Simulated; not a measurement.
BeS (I-4m2), PBEsol with spin-orbit coupling, rigid bands: Condition of this run: biaxial stress xx = yy = -1 GPa (compression positive) (the target of the relaxation). band gap 2.81 eV, N_c = 7.01e18 cm⁻³ and N_v = 2.26e19 cm⁻³ at 300 K, conductivity masses along x (a = (0.00, 2.43, 2.41) Å; b = (2.43, 0.00, 2.41) Å; c = (2.43, 2.43, 0.00) Å) of 0.301 mₑ (electrons) and 0.773 mₑ (holes). Take k_BT = 0.02585 eV.

A film of it is 2 nm thick, with its normal along the direction named. Estimate the confinement energies in an infinite well.

ħ²π²/(2m t²) = 0.376 eV·nm²/(m/mₑ × t²) gives 312 meV for electrons and 122 meV for holes, so the gap would widen to about 3.24 eV. Finite barriers and nonparabolic bands lower this, and with several valleys or bands the heaviest mass along the normal sets the lowest level, not this average.

What thermal injection velocity √(2k_BT/πm) limits a ballistic channel along the direction named?

9.81e6 cm/s for electrons and 6.12e6 cm/s for holes, a ratio of √(m_h/m_e) = 1.60, for dilute carriers.

Find the intrinsic carrier density and the intrinsic Fermi level.

n_i = √(N_c N_v) exp(−E_g/2k_BT) = 1.26e19 × exp(−54.35) = 3.1e-5 cm⁻³. The level lies (k_BT/2) ln(N_v/N_c) = 15 meV from mid-gap (positive towards the conduction band). Each 0.1 eV added to the gap lowers n_i by a factor of 6.9.

Rigid, parabolic bands with the computed gap; masses take one relaxation time for all states.
